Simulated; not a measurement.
Data:

```yaml
crystal:
  lattice:
    - [3.52950, 0.00000, 0.00000]
    - [-1.76475, 3.05663, 0.00000]
    - [0.00000, 0.00000, 4.95161]
  atoms:
    - { symbol: Zr, position: [0.00000, 0.00000, 0.07942] }
    - { symbol: Se, position: [0.66667, 0.33333, 0.72053] }
    - { symbol: O, position: [0.33333, 0.66667, 0.20005] }
```

A single point on ZrSe2 with a change (x(O) = 0.5, 3 atoms, P3m1), its geometry relaxed with r2SCAN+rVV10.

Method: HSE06, noncollinear with spin-orbit coupling. Γ-centred 8×8×4 mesh, Fermi–Dirac width 0.01 eV.

Task: Predict the band gap and valence-band top at Γ.

Result: 
* **Band gap**: 1.08 eV
* **Valence-band top at Γ (three highest Kramers pairs, from the VBM)**: 0.00, -0.30, -1.73 eV

Single points use the geometry relaxed with r2SCAN+rVV10. The hybrid gap comes from the SCF mesh plus the semilocal run's edge points and a few special points and is an upper bound. Whether these cells are dynamically stable was not tested. The cell was made from ZrSe2 by this change: x(O) = 0.5, 3 atoms, P3m1.
